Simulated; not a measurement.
Start of a relaxation of (SnSe)7/(YAs)7 rock salt (110) superlattice on SnSe (SnSe and YAs held in this type, which need not be the stable form) (the substrate's cell is 0.1 % off cubic on its mesh, so the two in-plane strains differ):

```yaml
crystal:
  lattice:
    - [4.28864, 0.00000, 0.00000]
    - [0.00000, 6.05789, 0.00000]
    - [0.00000, 0.00000, 29.05200]
  atoms:
    - { symbol: Sn, position: [0.00000, 0.00000, 0.00000] }
    - { symbol: Se, position: [0.00000, 0.50000, 0.00000] }
    - { symbol: Sn, position: [0.50000, 0.50000, 0.07381] }
    - { symbol: Se, position: [0.50000, 0.00000, 0.07381] }
    - { symbol: Sn, position: [0.00000, 0.00000, 0.14762] }
    - { symbol: Se, position: [0.00000, 0.50000, 0.14762] }
    - { symbol: Sn, position: [0.50000, 0.50000, 0.22143] }
    - { symbol: Se, position: [0.50000, 0.00000, 0.22143] }
    - { symbol: Sn, position: [0.00000, 0.00000, 0.29524] }
    - { symbol: Se, position: [0.00000, 0.50000, 0.29524] }
    - { symbol: Sn, position: [0.50000, 0.50000, 0.36905] }
    - { symbol: Se, position: [0.50000, 0.00000, 0.36905] }
    - { symbol: Sn, position: [0.00000, 0.00000, 0.44286] }
    - { symbol: Se, position: [0.00000, 0.50000, 0.44286] }
    - { symbol: Y, position: [0.50000, 0.50000, 0.51429] }
    - { symbol: As, position: [0.50000, 0.00000, 0.51429] }
    - { symbol: Y, position: [0.00000, 0.00000, 0.58333] }
    - { symbol: As, position: [0.00000, 0.50000, 0.58333] }
    - { symbol: Y, position: [0.50000, 0.50000, 0.65238] }
    - { symbol: As, position: [0.50000, 0.00000, 0.65238] }
    - { symbol: Y, position: [0.00000, 0.00000, 0.72143] }
    - { symbol: As, position: [0.00000, 0.50000, 0.72143] }
    - { symbol: Y, position: [0.50000, 0.50000, 0.79048] }
    - { symbol: As, position: [0.50000, 0.00000, 0.79048] }
    - { symbol: Y, position: [0.00000, 0.00000, 0.85952] }
    - { symbol: As, position: [0.00000, 0.50000, 0.85952] }
    - { symbol: Y, position: [0.50000, 0.50000, 0.92857] }
    - { symbol: As, position: [0.50000, 0.00000, 0.92857] }
```

Computed with PBE (plane waves to 420 eV, PAW). No spin–orbit coupling. Its k-point mesh 9×6×2, Fermi–Dirac width 0.05 eV.

Held fixed: cell quantities a, b, angles; free forces relaxed under 0.02 eV/Å.

**Question.** What does it relax into, and how much energy is released?

**Answer.** The energy falls by 0.161 eV, and the end has space group Pmmm, which the start had and the run cannot lower.

```yaml
crystal:
  lattice:
    - [4.28864, 0.00000, 0.00000]
    - [0.00000, 6.05789, 0.00000]
    - [0.00000, 0.00000, 29.26817]
  atoms:
    - { symbol: Sn, position: [0.00000, 0.00000, 0.99540] }
    - { symbol: Se, position: [0.00000, 0.50000, 0.99565] }
    - { symbol: Sn, position: [0.50000, 0.50000, 0.07695] }
    - { symbol: Se, position: [0.50000, 0.00000, 0.07672] }
    - { symbol: Sn, position: [0.00000, 0.00000, 0.14680] }
    - { symbol: Se, position: [0.00000, 0.50000, 0.14708] }
    - { symbol: Sn, position: [0.50000, 0.50000, 0.22143] }
    - { symbol: Se, position: [0.50000, 0.00000, 0.22143] }
    - { symbol: Sn, position: [0.00000, 0.00000, 0.29606] }
    - { symbol: Se, position: [0.00000, 0.50000, 0.29578] }
    - { symbol: Sn, position: [0.50000, 0.50000, 0.36591] }
    - { symbol: Se, position: [0.50000, 0.00000, 0.36614] }
    - { symbol: Sn, position: [0.00000, 0.00000, 0.44746] }
    - { symbol: Se, position: [0.00000, 0.50000, 0.44721] }
    - { symbol: Y, position: [0.50000, 0.50000, 0.51577] }
    - { symbol: As, position: [0.50000, 0.00000, 0.51498] }
    - { symbol: Y, position: [0.00000, 0.00000, 0.58439] }
    - { symbol: As, position: [0.00000, 0.50000, 0.58352] }
    - { symbol: Y, position: [0.50000, 0.50000, 0.65298] }
    - { symbol: As, position: [0.50000, 0.00000, 0.65260] }
    - { symbol: Y, position: [0.00000, 0.00000, 0.72143] }
    - { symbol: As, position: [0.00000, 0.50000, 0.72143] }
    - { symbol: Y, position: [0.50000, 0.50000, 0.78988] }
    - { symbol: As, position: [0.50000, 0.00000, 0.79026] }
    - { symbol: Y, position: [0.00000, 0.00000, 0.85847] }
    - { symbol: As, position: [0.00000, 0.50000, 0.85934] }
    - { symbol: Y, position: [0.50000, 0.50000, 0.92709] }
    - { symbol: As, position: [0.50000, 0.00000, 0.92788] }
```
